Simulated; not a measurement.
# Ladder of methods for the magnetic moment of L1₂ (Cu3Au-type) Pt3Co

Reference value: 1.64 μB (measured, temperature not stated, Co site; as tabulated in Paudyal et al. (2004), arXiv:cond-mat/0312215).

```tsv
level (code)	value (μB)	cell (Å³/atom)	difference (μB)
LDA	1.80	13.73	+0.16
BLYP	2.04	15.56	+0.40
PBE	2.01	14.66	+0.37
revPBE	2.07	14.88	+0.43
RPBE	2.09	14.97	+0.45
PBEsol-D3(BJ)	1.86	13.66	+0.22
r²SCAN	2.25	14.06	+0.61
r²SCAN-D4	2.28	14.38	+0.64
B3LYP (VWN-RPA form)	2.42	15.35	+0.78
PBE0	2.49	14.62	+0.85
r²SCAN0	2.56	14.58	+0.92
r²SCANh	2.41	14.50	+0.77
```

Of the ranked levels LDA (+0.16 μB) comes nearest. Farthest off among them: r²SCAN0 (+0.92 μB). All 12 levels lie above the reference.

Computed moments are spin moments: for ferromagnetic elements the cell's total per atom, else within a sphere about the site; measured ones can hold an orbital part. Other magnetic orders were not compared. Spin-polarised runs: LDA (parallel moments), BLYP (parallel moments), PBE (parallel moments), revPBE (parallel moments), RPBE (parallel moments), PBEsol-D3(BJ) (parallel moments), r²SCAN (parallel moments), r²SCAN-D4 (parallel moments), B3LYP (VWN-RPA form) (parallel moments), PBE0 (parallel moments), r²SCAN0 (parallel moments), r²SCANh (parallel moments). Density-functional levels without +SOC have no spin–orbit coupling. BLYP: the cell is over a tenth larger than the published one: the level's own overestimate first of all, though another phase or state, or a fault of the published cell, is possible. Values are at the level's own equilibrium cell; r²SCAN at the measured cell. Cutoffs and k meshes differ between the levels. The program's density-functional and Hartree–Fock values are scalar-relativistic unless marked +SOC, with PAW data made under PBE.

Differences are worked out from the printed values.

The program is a quantum-chemistry and plane-wave code.
